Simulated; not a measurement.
Input:

```yaml
crystal:
  lattice:
    - [4.00720, 0.00000, 0.00000]
    - [0.00000, 3.98328, 0.00000]
    - [0.00000, 0.00000, 3.98328]
  atoms:
    - { symbol: K, position: [0.00000, 0.00000, 0.00000] }
    - { symbol: Nb, position: [0.50000, 0.50000, 0.50000] }
    - { symbol: O, position: [0.00000, 0.50000, 0.50000] }
    - { symbol: O, position: [0.50000, 0.50000, 0.00000] }
    - { symbol: O, position: [0.50000, 0.00000, 0.50000] }
```

No spin polarisation.

All numbers come from PBEsol, scalar-relativistic without spin-orbit coupling. k-mesh 8×8×8 (Γ-centred); smearing 0.05 eV (Fermi–Dirac).

Question: What band gap does the calculation give?

Answer: 1.52 eV.

Question: What smallest direct gap does the calculation give?

Answer: 2.17 eV.

Load acts through the strain it causes; cell and atoms are relaxed under it. Stability under load was not tested beyond the relaxation. The cell was made from KNbO$_{3}$ in the cubic perovskite structure (space group Pm-3m, No. 221) by this change: uniaxial stress, 2 GPa tension along x. Many cubic perovskites are stable only at high temperature; tilts and polar distortions were not tested. This is not the structure that KNbO3 has at room temperature and ambient pressure.
